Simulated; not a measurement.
A structure of HfS2 on ZrS2 (ZrS2 octahedral (1T); HfS2 octahedral (1T); layers strained to one cell) off equilibrium:

```yaml
crystal:
  lattice:
    - [3.64892, 0.00000, 0.00000]
    - [-1.82446, 3.16006, 0.00000]
    - [0.00000, 0.00000, 26.90000]
  atoms:
    - { symbol: S, position: [0.66667, 0.33333, 0.33457] }
    - { symbol: Zr, position: [0.00000, 0.00000, 0.38848] }
    - { symbol: S, position: [0.33333, 0.66667, 0.44238] }
    - { symbol: S, position: [0.33333, 0.66667, 0.55762] }
    - { symbol: Hf, position: [0.66667, 0.33333, 0.61152] }
    - { symbol: S, position: [0.00000, 0.00000, 0.66543] }
```

The numbers are results of PBE+D3(BJ) (plane waves to 420 eV, PAW), not measurements. Spin–orbit coupling is left out. Its k-point mesh 9×9×1, Fermi–Dirac width 0.01 eV. A dipole correction is on.

Problem. What forces act on the atoms (eV/Å, in the order given)?

Solution. 
```
atom     Fx     Fy      Fz
----  -----  -----  ------
S1    0.000  0.000  -0.091
Zr2   0.000  0.000   0.032
S3    0.000  0.000  -0.140
S4    0.000  0.000   0.333
Hf5   0.000  0.000  -0.024
S6    0.000  0.000  -0.110
```
